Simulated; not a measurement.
Reference: Hf (P6_3/mmc), PBEsol, DFPT electron-phonon coupling, linearised Boltzmann equation (plane waves, PAW, scalar-relativistic); axes and stresses refer to this cell.

```
CELL_PARAMETERS angstrom
      3.16019     0.00000     0.00000
     -1.58009     2.73680     0.00000
      0.00000     0.00000     4.99816
ATOMIC_POSITIONS crystal
  Hf 0.33333 0.66667 0.25000
  Hf 0.66667 0.33333 0.75000
```

The logarithmic mean phonon energy is 10.9 meV and the mean free path at 300 K comes out as 5.1 nm. The electron-phonon coupling λ is 0.41.

Question: Change: functional LDA, cell relaxed with it. What happens to logarithmic mean phonon energy, mean free path at 300 K, electron-phonon coupling λ?

Answer: logarithmic mean phonon energy moves little, to 10.7 meV; mean free path at 300 K decreases to 4.6 nm; electron-phonon coupling λ rises to 0.47.

Question: Change: functional PBE, cell relaxed with it. What happens to logarithmic mean phonon energy, mean free path at 300 K, electron-phonon coupling λ?

Answer: logarithmic mean phonon energy moves little, to 10.9 meV; mean free path at 300 K moves little, to 5.2 nm; electron-phonon coupling λ decreases to 0.38.

Metals; harmonic phonons alone scatter; means over directions. The mean free path is weighted by the current that each state carries. Halving the electron mesh moves these values by up to 5 %; q meshes are mostly untested. Spin-orbit coupling is left out unless a row names it.
